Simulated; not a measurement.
Band structure of AlTlF4 (P4/mmm, 6 atoms in the cell).

```yaml
crystal:
  lattice:
    - [3.63601, 0.00000, 0.00000]
    - [0.00000, 3.63601, 0.00000]
    - [0.00000, 0.00000, 6.30565]
  atoms:
    - { symbol: Al, position: [0.00000, 0.00000, 0.00000] }
    - { symbol: Tl, position: [0.50000, 0.50000, 0.50000] }
    - { symbol: F, position: [0.00000, 0.00000, 0.71859] }
    - { symbol: F, position: [0.00000, 0.00000, 0.28141] }
    - { symbol: F, position: [0.50000, 0.00000, 0.00000] }
    - { symbol: F, position: [0.00000, 0.50000, 0.00000] }
```

Level of theory: LDA (PW92), PAW files made with PBE (plane waves).

Settings: kpoints.mp_grid.grid = 9 9 5; hamiltonian.xc = lda; hamiltonian.pseudopotentials = {kind: paw} (the program's default PAW files); scf.occupations.method = fixed; kpoints.band_path.npoints = 8.

The starting cell comes from a database of computed structures (which also holds hypothetical and non-ambient phases and stackings), without a prior relaxation at this level. Spin-orbit coupling is off.

Predict the gap along the standard path and the places of the band edges.

The gap along the path is 4.10 eV, from R to X; the smallest direct gap on it is 4.23 eV. Another conduction valley lies within 0.1 eV, so the order of the valleys is not sure.

Levels in eV from the top of the valence band on the path, bands 19 to 26:
| point | 19 | 20 | 21 | 22 | 23 | 24 | 25 | 26 |
|---|---|---|---|---|---|---|---|---|
| Γ | -2.01 | -2.01 | -1.95 | -1.95 | 5.22 | 8.00 | 9.84 | 9.84 |
| X | -2.03 | -1.73 | -1.40 | -0.13 | 4.10 | 6.70 | 10.11 | 10.56 |
| M | -1.51 | -1.26 | -1.26 | -0.94 | 5.36 | 5.36 | 6.33 | 11.80 |
| Z | -2.31 | -1.66 | -1.66 | -1.11 | 4.16 | 9.37 | 9.82 | 9.82 |
| R | -2.27 | -2.08 | -1.69 | 0.00 | 4.33 | 6.49 | 10.07 | 10.16 |
| A | -1.63 | -1.63 | -1.51 | -1.04 | 5.37 | 5.37 | 6.72 | 11.68 |

Keys are those of the program.
